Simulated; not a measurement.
## Effect of biaxial strain −0.42 %, plane normal [111], relaxed out of plane on NaCl

The reference is NaCl in the rock salt structure (space group Fm-3m, No. 225; a = 5.696 Å). Axes: x, y, z lie along the cube axes.

The change: biaxial strain −0.42 %, plane normal [111], relaxed out of plane (Cartesian); in-plane vectors clamped, the third vector and the atoms free.

All numbers come from PBE (plane waves to 420 eV, PAW, scalar-relativistic without spin-orbit coupling). Settings: 10×10×10 k-points, 0.05 eV Fermi–Dirac smearing.

The volume per atom shrinks by 0.117 Å³ to 22.98 Å³ and the space group becomes R-3m (No. 166) (base: Fm-3m (No. 225)). The shortest interatomic distance falls by 0.005 Å to 2.843 Å and the energy hardly moves. The pressure (mean of the normal stresses, compression positive) goes from zero to 0.13 GPa and the band gap hardly moves (5.00 eV against 5.01 eV). The gap character is still direct at Γ and the electron mass stays 0.40 mₑ (at Γ). The valence-band top at Γ (three highest levels, from the VBM) goes from 0.00, 0.00, 0.00 eV to 0.00, 0.00, -0.03 eV and the out-of-plane strain amounts to +0.33 %. The mean in-plane stress (compression positive) comes out as +0.2 GPa.

Final structure (turned so that z lies along the plane normal):

```yaml
crystal:
  lattice:
    - [4.01044, 0.00000, 0.00000]
    - [2.00522, 3.47314, 0.00000]
    - [2.00522, -1.15771, 3.29926]
  atoms:
    - { symbol: Na, position: [0.00000, 0.00000, 0.00000] }
    - { symbol: Cl, position: [0.00000, 0.50000, 0.50000] }
```

Masses are band curvatures over ±0.01 Å⁻¹ around the edge. No phonon test of stability was made. Labels are those of the standard path for the cell's own space group.

The program is a code for electronic structure.
